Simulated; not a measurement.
## Point defects in BN

The parent structure is an 8-atom supercell of BN in the zinc blende structure (space group F-43m, No. 216; a = 3.605 Å) at its relaxed geometry.

One neutral defect a cell, atoms relaxed at fixed cell. The H interstitial sits in the tetrahedral site whose four nearest neighbours are N.

All numbers come from Kohn–Sham DFT with the PBEsol functional, run with PAW and 420 eV plane waves, without spin-orbit coupling, earlier PAW set.

```json
[
 {"variant": "perfect supercell", "largest displacement of a host atom from its site in the perfect cell": "–", "pressure": "0.0 GPa"},
 {"variant": "N vacancy, symmetric start", "largest displacement of a host atom from its site in the perfect cell": "0.08 Å", "pressure": "-4.4 GPa"},
 {"variant": "B vacancy, symmetric start", "largest displacement of a host atom from its site in the perfect cell": "0.10 Å", "pressure": "3.7 GPa"},
 {"variant": "H interstitial (started 1.56 Å from the nearest host atom)", "largest displacement of a host atom from its site in the perfect cell": "…", "pressure": "…"}
]
```

Q: What belongs in the blanks?

A: 
- H interstitial (started 1.56 Å from the nearest host atom), largest displacement of a host atom from its site in the perfect cell: 0.02 Å
- H interstitial (started 1.56 Å from the nearest host atom), pressure: 26.1 GPa

Other magnetic orders, which the real material may have, were not ruled out. In so small a cell the defect repeats every few ångströms: this is an ordered compound, not a dilute defect. A case with no gap was solved on a k-mesh chosen for an insulator, which is coarse for it. Defects with a symmetric start kept the site's symmetry and may sit on a saddle; the others started slightly shaken. Seeded moments were not kept for N vacancy.
